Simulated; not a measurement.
**(Ga,In)2O3 alloys, corundum start, 20-atom cells**

Cells and atoms relaxed. Order is of the mixed sites (0 random, negative unlike neighbours favoured); cells of high symmetry are ordered arrangements. Sheared cells and those that changed their type are left out. Enthalpies are against end members in the corundum type. The corundum type need not be the stable form of Ga2O3 and In2O3, so that mixing against the stable forms can cost more.

These are PBE (plane waves to 420 eV, PAW) values and carry that method's errors. No spin–orbit coupling; PBE gaps are too small against experiment.

```csv
site fractions,space group,order in the first shell,volume (Å³/atom),mixing enthalpy (meV a site of the first mixed sublattice),PBE gap (eV)
"Ga 0.125, In 0.875",P1,-0.14,12.82,37,1.04
"Ga 0.250, In 0.750",P2,0.00,12.42,72,1.11
"Ga 0.750, In 0.250",P2,0.00,10.86,82,1.70
"Ga 0.875, In 0.125",P1,-0.14,10.44,43,2.07
```
